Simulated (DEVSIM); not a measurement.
Device: TiN/ZrO2/p-Ge capacitor, at 300 K.

| layer (left to right) | material | thickness (nm) | Na (cm⁻³) |
|---|---|---|---|
| 1 | ZrO2 | 2.50 | - |
| 2 | Ge | 10000 | 3.3e15 |

Metal gate on the left, work function 4.7 eV. Fixed charge at the semiconductor interface 0 cm⁻² (in units of +e); no interface traps.

This is a model device: material constants are rounded textbook-type values typed into the input, and sizes, dopings and lifetimes were drawn at random. Values at 300 K.

| parameter | ZrO2 | Ge |
|---|---|---|
| gap (eV) | 5.7 | 0.664 |
| affinity (eV) | 2.6 | 4 |
| permittivity | 25 | 16 |
| Nc (cm⁻³) | - | 1.04e19 |
| Nv (cm⁻³) | - | 6e18 |

DEVSIM, 1D Poisson equation in equilibrium, Boltzmann statistics, complete ionisation; no quantum confinement or tunnelling. Metal contacts follow the ideal Schottky-Mott rule: no Fermi-level pinning, no interface dipoles.

The interface trap density was swept, all else fixed.

```
interface trap density (cm^-2 eV^-1)  minimum of the low-frequency capacitance (μF/cm²)
------------------------------------  -------------------------------------------------
0                                                                                0.0515
1e10                                                                             0.0531
1e11                                                                             0.0673
3e11                                                                             0.0986
1e12                                                                              0.207
2e12                                                                              0.356
```

From the first row to the last the minimum of the low-frequency capacitance goes from 0.0515 to 0.356.
